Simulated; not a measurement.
Seebeck coefficient (μV/K, mean over directions) of p-type graphitic C₃N₄ (P-6m2, flat heptazine sheets stacked directly atop one another) against carrier density, the program with PBEsol+D3BJ, rigid bands. Computed gap 0.70 eV; densities at which minority carriers matter at this gap, or further valleys turn the trend, are left out. Conductivity mass 5.0 mₑ (harmonic mean over directions), N_v = 4.5e20 cm⁻³ at 300 K.

```json
[
 {"hole density": "1e16 cm⁻³", "300 K": "1153"},
 {"hole density": "1e17 cm⁻³", "300 K": "955"},
 {"hole density": "1e18 cm⁻³", "300 K": "756"},
 {"hole density": "3e18 cm⁻³", "300 K": "…"},
 {"hole density": "1e19 cm⁻³", "300 K": "558"},
 {"hole density": "3e19 cm⁻³", "300 K": "464"},
 {"hole density": "1e20 cm⁻³", "300 K": "362"},
 {"hole density": "3e20 cm⁻³", "300 K": "…"},
 {"hole density": "1e21 cm⁻³", "300 K": "183"}
]
```

Some entries are withheld; supply them.


- 3e18 cm⁻³, 300 K: 662
- 3e20 cm⁻³, 300 K: 273

Rigid bands with a gap fixed in temperature, one relaxation time for all states, no polarons or phonon drag, and whether or not such doping can be reached. Spin-orbit coupling is left out. Geometry: cell and atoms relaxed with PBEsol+D3(BJ).

Computed structure with no diffraction record at hand here (it may be known, metastable or hypothetical): C3N4 (P-6m2). The sheets lie 3.58 Å apart and are held flat by symmetry; real heptazine sheets can buckle and shift sideways, which changes the gap and the band edges.
